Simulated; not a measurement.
YNbN3, pressure series

Consider YNbN₃ (space group R3c, No. 161; a = 5.631 Å, c = 14.307 Å (hexagonal axes); a hypothetical compound, run ferromagnetic, with 1.85 μB per 10-atom cell in PBE).

Cell and atoms are relaxed at each pressure.

Levels (PAW): PBE (420 eV, spin-orbit coupling left out); PBEsol (420 eV, without spin-orbit coupling).

The base cell above is that of PBE; each level relaxes its own structures.

```csv
case,"volume per atom, PBE","volume per atom, PBEsol"
pressure −1 GPa,13.19 Å³,12.73 Å³
pressure 0.3 GPa,13.07 Å³,[?]
pressure 0.7 GPa,13.03 Å³,12.60 Å³
pressure 1.5 GPa,12.97 Å³,[?]
pressure 3 GPa,12.85 Å³,12.43 Å³
pressure 5 GPa,12.69 Å³,12.30 Å³
pressure 7.5 GPa,12.51 Å³,[?]
pressure 10 GPa,12.35 Å³,[?]
```

Task: Complete the table.

Result: 
- pressure 0.3 GPa, volume per atom, PBEsol: 12.63 Å³
- pressure 1.5 GPa, volume per atom, PBEsol: 12.54 Å³
- pressure 7.5 GPa, volume per atom, PBEsol: 12.14 Å³
- pressure 10 GPa, volume per atom, PBEsol: 11.99 Å³

PBE lies above PBEsol in every row, by 0.36 Å³ to 0.46 Å³. They put the cases in the same order.

Other magnetic orders were not ruled out. Load acts through the strain it causes; cell and atoms are relaxed under it. Stability against distortions was not tested. Competing high-pressure phases were not computed.
